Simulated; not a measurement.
Here is the system:

```
CELL_PARAMETERS angstrom
      1.82090    -7.37200     0.00000
      1.82090     7.37200     0.00000
      0.00000     0.00000     3.74726
ATOMIC_POSITIONS crystal
  Hf 0.10518 0.89482 0.75000
  Hf 0.89482 0.10518 0.25000
  Ge 0.44006 0.55994 0.75000
  Ge 0.55994 0.44006 0.25000
  Ge 0.24953 0.75047 0.25000
  Ge 0.75047 0.24953 0.75000
```

No spin polarisation.

Calculations: PBEsol, scalar-relativistic without spin-orbit coupling, earlier PAW set. Γ-centred 13×13×12 mesh, Fermi–Dirac width 0.05 eV.

Predict the pressure, band gap and space group.

Pressure (mean of the normal stresses, compression positive): 5.2 GPa
Band gap: zero
Space group: Cmcm (No. 63)

The cells carry an imposed strain or load. Stability against distortions was not tested. All final runs are without spin polarisation. The cell was made from HfGe2 (space group Cmcm, No. 63) by this change: uniaxial strain ε_xx = −3.67 %.
